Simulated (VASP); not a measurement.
## MgS: stress against strain

MgS (rock salt, Fm-3m, 17.813 Å³/atom and stress up to 0.02 GPa in the relaxed cell, cube axes along x, y and z) under an equal strain ε along x and y, with z held. PBE in VASP (plane waves, PAW), 480 eV, 10×10×10 Γ-centred mesh, Gaussian smearing 0.05 eV; ions are relaxed, or left where forces stay under 0.02 eV/Å, within the symmetry of each cell. Stress is positive for a compressed cell.

Here s stands for strain and y for stress xx.

```csv
strain (%),stress xx (GPa)
-1.50,2.99
-1.00,1.92
-0.50,0.92
0.00,-0.02
0.50,-0.90
1.00,-1.73
1.50,-2.50
3.00,?
```

**Question.** Fit y against s with a straight line, and predict the withheld value at s = 3.00.

**Answer.** Means: s 0, y 0.097. About the means, the sum of products is -12.795 and the sum of squares of s is 7.0000; the slope is their ratio. Least squares gives y = 0.097 - 1.8279·s. Residuals (row less fit): 0.151, -0.005, -0.091, -0.117, -0.083, 0.001, 0.145; standard error 0.121 (degrees of freedom: 5). The slope gives the elastic constants C11 + C12 = 183 ± 5 GPa (± standard error of the fit, which holds the terms cut off). At the withheld row, y = 0.097 - 1.8279 × 3.0 = -5.387 GPa. The calculation gives -4.52 GPa, 0.867 GPa above the prediction (11.5 % of the range of y in the table with the withheld value filled in). The row lies outside the fitted rows, so this is an extrapolation. From the scatter of the fitted rows alone, a prediction at this place has a standard error of 0.188 GPa, so the miss is 4.6 times that.

A polynomial of degree 2 through the 12 other runs of the series gives -4.45 there, so most of the miss is curvature that the fit leaves out. Rows are the converged runs of the series near zero and its far end, less any whose ions stayed unrelaxed beside relaxed ones; series whose fitted rows scatter by over a few per cent of the range, as at a crossing or softening among them, aren't shown in this form. Most that stay on the fit to the last digits aren't either.
